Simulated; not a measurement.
Start of a relaxation of Ni, three planes-slab on hcp Ru, six planes-slab (a run towards one local minimum of the spacing) (layers strained to one cell; started ferromagnetic):

```yaml
crystal:
  lattice:
    - [2.68011, 0.00000, 0.00000]
    - [-1.34005, 2.32104, 0.00000]
    - [0.00000, 0.00000, 35.09000]
  atoms:
    - { symbol: Ru, position: [0.33333, 0.66667, 0.25648] }
    - { symbol: Ru, position: [0.66667, 0.33333, 0.31827] }
    - { symbol: Ru, position: [0.33333, 0.66667, 0.38005] }
    - { symbol: Ru, position: [0.66667, 0.33333, 0.44184] }
    - { symbol: Ru, position: [0.33333, 0.66667, 0.50362] }
    - { symbol: Ru, position: [0.66667, 0.33333, 0.56540] }
    - { symbol: Ni, position: [0.00000, 0.00000, 0.62952], spin: 0.7 }
    - { symbol: Ni, position: [0.66667, 0.33333, 0.68652], spin: 0.7 }
    - { symbol: Ni, position: [0.33333, 0.66667, 0.74352], spin: 0.7 }
```

Calculation: PBE+D3(BJ) (plane waves to 420 eV, PAW). Scalar-relativistic, without spin–orbit coupling; the geometry lies near a switch of the D3 term's coordination numbers. Its k-point mesh 18×18×1, Fermi–Dirac width 0.05 eV. A dipole correction is on.

Held fixed: the whole cell; x and y of atoms 8, 9 are held; free forces relaxed under 0.012 eV/Å.

Q: What does it relax into, and how much energy is released?

A: The energy falls by 0.222 eV, and the end has space group P3m1, which the start had and the run cannot lower; the largest move of an atom within the cell is 0.355 Å (Ni9).

```yaml
crystal:
  lattice:
    - [2.68011, 0.00000, 0.00000]
    - [-1.34005, 2.32104, 0.00000]
    - [0.00000, 0.00000, 35.09000]
  atoms:
    - { symbol: Ru, position: [0.33333, 0.66667, 0.26342] }
    - { symbol: Ru, position: [0.66667, 0.33333, 0.32251] }
    - { symbol: Ru, position: [0.33333, 0.66667, 0.38337] }
    - { symbol: Ru, position: [0.66667, 0.33333, 0.44524] }
    - { symbol: Ru, position: [0.33333, 0.66667, 0.50584] }
    - { symbol: Ru, position: [0.66667, 0.33333, 0.56602] }
    - { symbol: Ni, position: [0.00000, 0.00000, 0.62543], spin: 0.7 }
    - { symbol: Ni, position: [0.66667, 0.33333, 0.68000], spin: 0.7 }
    - { symbol: Ni, position: [0.33333, 0.66667, 0.73340], spin: 0.7 }
```
